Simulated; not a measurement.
Consider Li2Se in the anti-fluorite structure (space group Fm-3m, No. 225; a = 6.0063 Å). Axes: x, y, z lie along the cube axes.

Structures relaxed with PBE/PAW, without spin-orbit coupling.

Base:

Simulated powder pattern, Co Kα, λ = 1.79026 Å (kinematic, ideal powder, no thermal factors, no anomalous dispersion; the 10 strongest lines at most, above 2 %, up to 2θ = 90°):

| 2θ (°) | I/Imax (%) | hkl |
|---|---|---|
| 29.92 | 100 | (111) |
| 34.68 | 38 | (200) |
| 49.86 | 47 | (220) |
| 59.24 | 44 | (311) |
| 62.16 | 9.6 | (222) |
| 73.19 | 7.6 | (400) |
| 81.03 | 19 | (331) |
| 83.59 | 13 | (420) |

Perturbation: biaxial strain +2.08 %, plane normal [111], relaxed out of plane (Cartesian); in-plane vectors clamped, the third vector and the atoms free.

Problem. Where do the lines fall after the change?

Solution. 
Simulated powder pattern, Co Kα, λ = 1.79026 Å (kinematic, ideal powder, no thermal factors, no anomalous dispersion; the 10 strongest lines at most, above 2 %, up to 2θ = 90°):

```tsv
2θ (°)	I/Imax (%)	hkl
29.40	100	(1 1 -1)
30.19	31	(111)
34.31	51	(200)
48.78	32	(2 0 -2)
49.82	30	(220)
57.98	15	(1 1 -3)
58.45	29	(3 1 -1)
59.37	14	(311)
72.30	10	(400)
79.09	13	(3 1 -3)
```

The indices refer to the base's conventional cell; one index is shown for lines that coincide. The space group is now R-3m (No. 166).

Stability against distortions was not tested.
